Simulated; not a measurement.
```
Ag
1.0
    2.92893     0.00000     0.00000
   -1.46447     2.53653     0.00000
    0.00000     0.00000    26.44459
Ag
11
Direct
  0.00000   0.00000   0.99974
  0.33333   0.66667   0.09056
  0.00000   0.00000   0.18157
  0.33333   0.66667   0.27258
  0.00000   0.00000   0.36359
  0.33333   0.66667   0.45460
  0.00000   0.00000   0.54561
  0.33333   0.66667   0.63661
  0.00000   0.00000   0.72762
  0.33333   0.66667   0.81844
  0.66667   0.33333   0.90909
```

Method: PBE (plane waves to 420 eV, PAW). Spin–orbit coupling is left out. Its k-point mesh 27×27×4, Fermi–Dirac width 0.1 eV.

Problem. This stack holds a planar fault. Which, and at what energy?

Solution. 1 × E fault in 2H of Ag (in a parent form that need not be the stable one), layers chhhhhhhhcc; about -20 mJ/m² each.
